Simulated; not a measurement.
BaMg2P2 (P-3m1), PBEsol, rigid bands: band gap 1.10 eV, N_c = 3.74e19 cm⁻³ and N_v = 6.45e19 cm⁻³ at 300 K, conductivity masses along y (a = (4.34, 0.00, 0.00) Å; b = (-2.17, 3.76, 0.00) Å; c = (0.00, 0.00, 7.50) Å) of 0.296 mₑ (electrons) and 0.591 mₑ (holes). Take k_BT = 0.02585 eV.

### Question
What thermal injection velocity √(2k_BT/πm) limits a ballistic channel along the direction named?

### Answer
9.89e6 cm/s for electrons and 7.00e6 cm/s for holes, a ratio of √(m_h/m_e) = 1.41, for dilute carriers.

### Question
What built-in voltage has an abrupt junction with N_A = 1e16 and N_D = 1e18 cm⁻³, all dopants ionised?

### Answer
V_bi = E_g/e − (k_BT/e) ln(N_c N_v/(N_A N_D)) = 1.10 − 0.02585 × 12.39 = 0.78 V. It follows the computed gap one for one.

### Question
Find the intrinsic carrier density and the intrinsic Fermi level.

### Answer
n_i = √(N_c N_v) exp(−E_g/2k_BT) = 4.91e19 × exp(−21.27) = 2.8e10 cm⁻³. The level lies (k_BT/2) ln(N_v/N_c) = 7 meV from mid-gap (positive towards the conduction band). Each 0.1 eV added to the gap lowers n_i by a factor of 6.9.

Rigid, parabolic bands with the computed gap; masses take one relaxation time for all states. Spin-orbit coupling is left out; where it splits the top of the valence band, N_v and the p-type Seebeck coefficient come out somewhat high without it.

Computed structure with no diffraction record at hand here (it may be known, metastable or hypothetical): BaMg2P2 (P-3m1).
